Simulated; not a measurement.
A self-consistent single point of Al₂O₃ (C2/m, 10 atoms in the cell) with the unnamed code.

Method of the run: r2SCAN, default PAW files made with PBE (plane waves; the unnamed code).

```
CELL_PARAMETERS angstrom
      5.89750    -1.45500     0.00000
      5.89750     1.45500     0.00000
     -1.33984     0.00000     5.45898
ATOMIC_POSITIONS crystal
  O  0.16268 0.16268 0.12276
  O  0.83732 0.83732 0.87724
  O  0.48945 0.48945 0.26127
  O  0.51055 0.51055 0.73873
  O  0.82995 0.82995 0.43863
  O  0.17005 0.17005 0.56137
  Al 0.10134 0.10134 0.79440
  Al 0.89866 0.89866 0.20560
  Al 0.35235 0.35235 0.68739
  Al 0.64765 0.64765 0.31261
```

Reference input (self-consistent single point, DFT, r2SCAN, plane waves, default PAW files made with PBE): basis.ecutwfc = 500 eV; kpoints.mp_grid.grid = 7 7 4; kpoints.mp_grid.shift = 0.5 0.5 0.5; hamiltonian.xc = r2scan; hamiltonian.pseudopotentials = {kind: paw} (the program's default PAW files); scf.occupations.method = cold; scf.occupations.width = 0.136 eV. This run's input differs from it in these lines:

Unnamed-code input:
```diff
@@ -18,3 +18,3 @@
 basis:
-  ecutwfc: 500.0
+  ecutwfc: 250.0
 kpoints:
```

Output (repeated stretches shortened):

```
SCF iter   1: F=—  HF=-5578.968253 eV  |F-HF|=—  |Δ(HF+E_count)|=         —  Δρ=5.49e-2  dr2=6.99e-1  dr2_τ=5.34e-1  ethr=1.77e-3  ⟨swp⟩=7.8  Hψ=10157  notcnv=0  defer=13
all-band conjugate gradients solve this SCF's bands
preconditioner: auto → Resta (q_TF=auto, 2.441 Å⁻¹)
SCF iter   2: F=—  HF=-5579.307976 eV  |F-HF|=—  |Δ(HF+E_count)|=   3.40e-1  S|Δr|=    0.00e0  Δρ=2.26e-2  dr2=1.31e-1  dr2_τ=5.20e-2  ethr=1.46e-3  ⟨swp⟩=2.0  Hψ=3678  notcnv=0  defer=201
   [... lines left out ...]
SCF iter   5: F=—  HF=-5579.316666 eV  |F-HF|=—  |Δ(HF+E_count)|=   2.72e-6  S|Δr|=    0.00e0  Δρ=2.26e-4  dr2=3.61e-5  dr2_τ=6.28e-6  ethr=1.70e-7  ⟨swp⟩=2.0  Hψ=3028  notcnv=0  defer=201
SCF iter   6: F=—  HF=-5579.316657 eV  |F-HF|=—  |Δ(HF+E_count)|=   9.50e-6  S|Δr|=    0.00e0  Δρ=3.31e-5  dr2=8.48e-7  dr2_τ=9.43e-8  ethr=7.53e-8  ⟨swp⟩=2.1  Hψ=2762  notcnv=0  defer=201
SCF iter   7: F=-5579.316657 eV  HF=-5579.316657 eV  |F-HF|=7.55e-9  |Δ(HF+E_count)|=   6.60e-8  S|Δr|=    0.00e0  Δρ=6.72e-6  dr2=3.07e-8  dr2_τ=3.22e-9  ethr=2.08e-10  ⟨swp⟩=10.9  Hψ=9325  notcnv=0
SCF 1 converged in 7 iterations: F = -5579.316657 eV  dr2 = 3.07e-8
Stability not checked (fill_not_monotonic)
Free energy (F): -5579.316657 eV
Internal energy: -5579.316657 eV  (E = F + TS)
E sigma→0 (E₀):  -5579.316657 eV
Fermi energy:    9.236488 eV
--- Forces (eV/Å), atoms counted from 1 ---
  atom   1  O      0.24995718     0.00000000    -2.02247163
  atom   2  O     -0.24995718     0.00000000     2.02247163
  atom   3  O     -0.51658423     0.00000000    -1.00494208
  atom   4  O      0.51658423     0.00000000     1.00494208
  atom   5  O     -1.41216766     0.00000000     0.83721098
   [... lines left out ...]
  atom  10  Al     1.00697426     0.00000000     1.72085427
--- Stress (GPa, compression-positive) ---
        4.822897       0.000000     -10.427983
        0.000000       0.607772       0.000000
      -10.428517       0.000000       9.056219
  P = ⅓ Tr σ = 4.8290 GPa (48.290 kbar)
  The stress holds the Pulay correction. Without it, at fixed plane waves, as pw.x and ABINIT print it: P = -79.2151 GPa
```

The run converged in 7 iterations. Against the reference run the free energy goes up by 1.06 eV/atom, the pressure goes from 1.35 to 4.83 GPa, the largest force moves little (2.246 to 2.237 eV/Å) though others move much more (on atom 10 from (0.76, 0, 1.34) to (1.01, 0, 1.72) eV/Å), and the gap on the mesh goes from 5.592 to 5.452 eV.

The starting cell comes from a database of published, mostly measured structures (it also holds non-ambient and calculated ones), without a prior relaxation at this level. Forces in this geometry exceed 1 eV/Å. The unnamed code's pressure includes its estimate of the finite-basis (Pulay) stress. Without the estimate this run gives -79.22 GPa. The cutoff lies below the one recommended for these files. The shifted mesh does not hold Γ, so a gap read on it misses any band edge there.
